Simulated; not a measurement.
# Response to strain in BaS

Base system: BaS in the rock salt structure (space group Fm-3m, No. 225; a = 6.331 Å).

Strains are applied to the cell and any free atomic positions relax.

All numbers come from PBEsol (PAW; 420 eV plane waves; without spin-orbit coupling).

Notes on the quantities. energy relative to the base: free energy F.

| isotropic strain (%) | energy relative to the base (meV/atom) |
|---|---|
| -3 | 41.7 |
| -2 | 17.9 |
| -1.5 | 9.9 |
| -1 | 4.3 |
| -0.5 | 1.1 |
| 0 | 0.0 |
| 0.5 | 1.0 |
| 1.5 | ? |
| 2 | 15.4 |

Problem. Fit ΔE = Aε² + Bε³ (ε in %) to the rows shown and predict the withheld row.

Solution. Least squares on the printed values gives A = 4.16 and B = -0.16 meV/atom (largest residual 0.0 meV/atom); this predicts 8.8 meV/atom, and the run gives 8.8 meV/atom, in agreement.

Stability against distortions was not tested.
